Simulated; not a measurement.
## NiBi, response to strain

The parent structure is NiBi in the NiAs type structure (space group P6_3/mmc, No. 194; a = 4.1087 Å, c = 5.1643 Å; not spin-polarised; a cell from a computed database, its experimental status unchecked; relaxed with 0.1 eV smearing). Axes: x lies along a and z along c of the hexagonal cell.

Strains are applied to the cell and any free atomic positions relax.

Calculations: PBEsol/PAW, spin-orbit coupling left out.

Candidates:
(a) isotropic strain +1.08 %
(b) uniaxial strain ε_xx = +1.09 %
(c) isotropic strain +1.83 %

Notes on the quantities. energy relative to the base: free energy F.

Question: Order them by energy relative to the base, highest first.

Answer: (c) isotropic strain +1.83 % (+18 meV/atom), (a) isotropic strain +1.08 % (+6.3 meV/atom), (b) uniaxial strain ε_xx = +1.09 % (+1.1 meV/atom)

No phonon test of stability was made. Starting moments died away, wholly or in part, for the base; another magnetic solution may exist. All final runs are without spin polarisation.
